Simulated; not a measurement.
The reference is KTaO₃ in the cubic perovskite structure (space group Pm-3m, No. 221; a = 3.9893 Å). Axes: x, y, z lie along the cube axes.

Method: r2SCAN, PAW, cutoff 500 eV, no SOC, earlier PAW set.

Perturbation: the cell is stretched by 5.92 % along z with no lateral relaxation, with the atoms kept by symmetry (P4/mmm) on their centrosymmetric sites, so that no polar off-centring could set in.

### Question
Predict the stress tensor and what it implies for the stiffness.

### Answer
Stress of the strained cell less that of the base (GPa, compression positive):
```
  -4.26    0.00    0.00
   0.00   -4.26    0.00
   0.00    0.00  -20.12
```

Then −Δσ_ii/ε with ε = 0.0592 gives secant stiffness values (nonlinear terms included at this strain): C33 ≈ 340 GPa, C13 ≈ 72 GPa and C23 ≈ 72 GPa.

As a check, the harmonic strain energy −½ V₀ Δσ:ε is 47 meV/atom; the computed energy rise is 52 meV/atom.

These values hold for the non-polar structure. KTaO₃ is an incipient ferroelectric, and stretching favours off-centring of Ta along z, which would change the stress. No phonon test of stability was made.
